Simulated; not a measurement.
Band offset of CsPbCl3/CsSnBr3 (001) on CsPbCl3 by the potential line-up, from a (001) superlattice of 4 unit cells of CsPbCl3 and 4 of CsSnBr3 (both in the cubic perovskite type), in-plane lattice that of CsPbCl3; the cell holds Cs8Cl12Pb4Br12Sn4 (CsPbCl3 and CsSnBr3 held in this type, which need not be the stable form; untilted, as the cell's symmetry holds it, where a distortion can lie lower; ending in P4mm with a mean c/a of 1.02, so no longer cubic). Offsets are the edge of CsSnBr3 less that of CsPbCl3.

Levels used, each named beside its values: PBE (plane waves to 420 eV, PAW); HSE06 (plane waves to 420 eV, PAW). Geometries and values that name no level are of the first. No spin–orbit coupling; it would lower the conduction edge of the lead halide strongly, and much more than that of the tin halide, which can change the sign of the conduction offset and the type of alignment. Its k-point mesh 6×6×1, Fermi–Dirac width 0.01 eV. HSE06 ran on meshes of its own (4×4×4); its edges and gaps are taken over the mesh and over extra points off it, mostly where PBE has its edges.

| quantity (eV) | CsPbCl3 | CsSnBr3 |
|---|---|---|
| valence edge over the bulk's mean potential (HSE06) | -0.235 | 1.712 |
| conduction edge over the same (HSE06) | 2.689 | 2.361 |

In the superlattice the mean electrostatic potential energy in CsSnBr3 lies -0.258 eV against that in CsPbCl3 (PBE).

### Question
Work out the offsets and the type of alignment.

### Answer
Valence: 1.712 − (-0.235) + (-0.258) = +1.689 eV. Conduction: 2.361 − (2.689) + (-0.258) = -0.586 eV. Without spin–orbit coupling the junction is type I (straddling).
